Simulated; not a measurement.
## Point defect Sn on the Ga site (broken-bond start) in beta Ga2O3

Level of theory: PBE, PAW (plane waves to 420 eV). Cell: 120 sites, 1×3×2; final energies on a 2×2×2 shifted mesh. Sites at the start: the Ga(1,4-fold) site; started 0.95 Å off site, one bond broken. Finite-size correction: monopole term and site-potential alignment. Dielectric constants: PBE linear response of the host. Host gap at this level: 2.01 eV. These values are not converged in cell size to better than tenths of an eV. PBE underestimates the host's gap, which shifts levels and can delocalise carriers. Spin–orbit coupling is left out. Each state is the lowest found from its start.

Formation energies E_f are given with the Fermi level at the valence-band maximum. Chemical conditions: O-rich (Δμ(Ga) = -4.56 eV, Δμ(Sn) = -4.88 eV, bounded by SnO2 (Pnnm); only phases computed here count, gases as isolated molecules at 0 K). Reference phases: Ga: alpha gallium, Sn: beta tin.

Charges from +1 to −1 were run; one beyond them could lie lower near a band edge.

```
charge         moment (μB)  point group  largest move off a lattice site (Å)  image correction with alignment (eV)  E_f, O-rich (eV)
------  ------------------  -----------  -----------------------------------  ------------------------------------  ----------------
+1      not spin-polarised           Cs                                 0.12                                  0.25              0.37
0*                quenched           Cs                                 0.14                                     –                 –
−1†     not spin-polarised            –                                 0.18                                 -0.03                 –
```

* At this level the carrier isn't localised at the defect: at charge 0 electrons occupy the conduction band. Such a state is shallow or no state of the defect, and this cell gives it no level.

† Not settled in this cell, so no level is given: charge −1: carriers not clearly localised, level within 0.1 eV of a band edge or past it.

Point groups are those of the whole cell at tolerances of 0.03 and 0.1 Å ("near" where only the looser one holds); none is given for unsettled states.

Starting moments that weren't kept: charge 0 began with 1 μB and ended with 0.0.

Flagged in the runs: a host whose relaxation on this sampling wasn't shown to rest, a strain field that reaches the edge of the cell.
